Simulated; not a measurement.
## HfO2 under a change: biaxial strain +3.00 %, plane normal [001], relaxed out of plane

The parent structure is HfO₂ in the fluorite structure (space group Fm-3m, No. 225; a = 5.001 Å). Axes: x, y, z lie along the cube axes.

One thing is altered: biaxial strain +3.00 %, plane normal [001], relaxed out of plane (Cartesian); in-plane vectors clamped, the third vector and the atoms free.

Calculations: LDA, no spin-orbit coupling. Γ-centred 11×11×11 mesh, Fermi–Dirac width 0.05 eV.

```tsv
quantity	base	changed	shift
volume per atom	10.42 Å³	10.94 Å³	+0.52 Å³
shortest interatomic distance	2.166 Å	2.201 Å	+0.0360 Å
energy relative to the base (free energy F)	0 meV/atom	+38 meV/atom	+38 meV/atom
pressure (mean of the normal stresses, compression positive)	0.00 GPa	-12.26 GPa	-12.252 GPa
band gap	3.66 eV	3.15 eV	-0.51 eV
gap character	–	indirect, M → Γ	–
smallest direct gap	3.66 eV	3.23 eV	-0.43 eV
electron mass	1.1 mₑ along k, 0.68 mₑ across (at X)	1.7 mₑ out of plane, 0.54 mₑ in plane (at Γ)	–
hole mass	0.28 mₑ along k, 3.0 mₑ across (at X)	0.29 mₑ along k, 2.7 mₑ across (at M)	–
out-of-plane strain	–	-1.07 %	–
ratio −ε⊥/ε∥	–	0.36	–
mean in-plane stress (compression positive)	–	-18.4 GPa	–
```

Final structure (turned so that z lies along the plane normal):

```
CELL_PARAMETERS angstrom
      3.64235     0.00000     0.00000
      0.00000     3.64235     0.00000
      1.82118    -1.82118     2.47379
ATOMIC_POSITIONS crystal
  Hf 0.00000 0.00000 0.00000
  O  0.75000 0.75000 0.50000
  O  0.25000 0.25000 0.50000
```

Cost of the whole job for the changed cell (relaxation, final SCF and bands): about 40 core-seconds (a rough figure).

With Hf present, leaving out spin-orbit coupling can change the band edges. Effective masses come from finite differences of ±0.01 Å⁻¹. Along k means along the line from Γ to the band edge. No phonon test of stability was made. In this three-atom cell symmetry holds the atoms on their sites, so the relaxation could not find the oxygen shifts of tetragonal HfO₂. This is not the structure that HfO2 has at room temperature and ambient pressure. k-point labels follow each cell's own Brillouin zone.
